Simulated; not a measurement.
# A computed series for ScCo: thickness series

Start from ScCo in the CsCl type structure (space group Pm-3m, No. 221; a = 3.072 Å; non-magnetic). Axes: x, y, z lie along the cube axes.

Free-standing slabs (2 atom(s) a layer) normal to [110] with 15 Å of vacuum; in-plane cell held at bulk.

Level of theory: PBEsol (PAW, scalar-relativistic without spin-orbit coupling).

Notes on the quantities. excess energy per area of both faces: slab less bulk energy over the cell's area: twice a surface energy; uncertain by up to 0.2 J/m²; layer's space group: with vacuum.

```tsv
case	excess energy per area of both faces	thickness between the outermost nuclei	layer's space group	shortest interatomic distance
base	–	–	–	2.660 Å
1 layer	–	–	Pmmm (No. 47)	2.660 Å
2 layers	3.47 J/m²	2.43 Å	Pmma (No. 51)	2.444 Å
3 layers	4.0 J/m²	4.42 Å	Pmmm (No. 47)	2.522 Å
4 layers	3.9 J/m²	6.62 Å	Pmma (No. 51)	2.507 Å
5 layers	4.0 J/m²	8.79 Å	Pmmm (No. 47)	2.502 Å
6 layers	3.9 J/m²	10.96 Å	Pmma (No. 51)	2.495 Å
7 layers	3.9 J/m²	13.12 Å	Pmmm (No. 47)	2.494 Å
```

Slab and bulk use different k-meshes, which limits the precision of the excess energy. Stability against distortions was not tested. Seeded moments were not kept for the base. All final runs are without spin polarisation.
